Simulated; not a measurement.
**Molecules adsorbed on beta-cristobalite SiO2(100) with geminal silanols**

The slab is beta-cristobalite SiO2(100) with geminal silanols, 2x2 cell, lowest Si atoms H-capped and held; cell 10.3 x 10.3 Å; in-plane lattice constant set by hand; about 5 Å thick over the host's atoms, 20 atoms held. All values below come from PBE-D3(BJ) (plane waves to 420 eV, PAW). Energies are static, against the free molecule and the relaxed surface, one molecule a surface cell, each from one prepared geometry; negative means bound. Cells are small and meshes coarse, so shifts of a tenth of an eV are possible. Spin was allowed only where an open shell was expected (on metallic slabs mostly not); no spin-orbit coupling or Hubbard U.

```
molecule  D3 part (eV)  adsorption energy (eV)
--------  ------------  ----------------------
BDMAS            -0.56                   -0.90
SiH2Cl2          -0.34                   -0.43
SiCl4            -0.30                   -0.34
SnMe4            -0.42                   -0.46
TMI              -0.48                   -0.92
GeCl4            -0.37                   -0.38
TMB              -0.46                       ?
```

### Question
Fit the adsorption energy against its dispersion part for the complete rows, predict the missing entry, and say how much of the binding the dispersion term explains on this surface.

### Answer
Means: D3 part -0.412, adsorption energy -0.572 eV; sum of products of deviations 0.1156, sum of squared deviations of the D3 part 0.0461; slope 2.51, intercept 0.46 eV, scatter 0.10 eV (root mean square). Prediction: 2.51 x (-0.46) + (0.46) = -0.69 eV; computed: -0.44 eV, a miss of 0.25 eV. The line accounts for 82 % of the variance of the fitted rows, which is not the share of the binding. The D3 part makes up most or all of the adsorption energy of SiH2Cl2, SiCl4, SnMe4, GeCl4 and TMB, but only -0.56 of -0.90 eV for BDMAS and -0.48 of -0.92 eV for TMI. The steep slope comes from these two, which also bind substantially without the D3 term.

Here TMI is trimethylindium; TMB is trimethylboron; BDMAS is SiH2(NMe2)2; SnMe4 is tetramethyltin. The cristobalite slab is an idealised model of a hydroxylated silica surface, not a relaxed bulk phase.
